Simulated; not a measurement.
Start from HgSe in the zinc blende structure (space group F-43m, No. 216; a = 6.260 Å). Axes: x, y, z lie along the cube axes.

All numbers come from PBE, no spin-orbit coupling.

Free-standing slabs (2 atom(s) a layer) normal to [110] with 15 Å of vacuum; in-plane cell held at bulk.

One change was made to it. Results:

The gap character amounts to direct at Γ; the shortest interatomic distance falls by 0.0793 Å to 2.631 Å; the band gap changes from zero to 0.67 eV.

Which change produced these results?
A. 7 layers
B. 5 layers
C. 1 layer
D. 4 layers
E. 3 layers

E, 3 layers. For comparison, the band gap in the other runs: 7 layers gives 0.14 eV; 5 layers gives 0.32 eV; 4 layers gives 0.59 eV; 1 layer gives 1.45 eV.

With Hg present, leaving out spin-orbit coupling can change the band edges. No phonon test of stability was made. The final runs are not spin-polarised. The zero or small gap of HgSe can change with the level of theory. k-point labels follow each cell's own Brillouin zone.
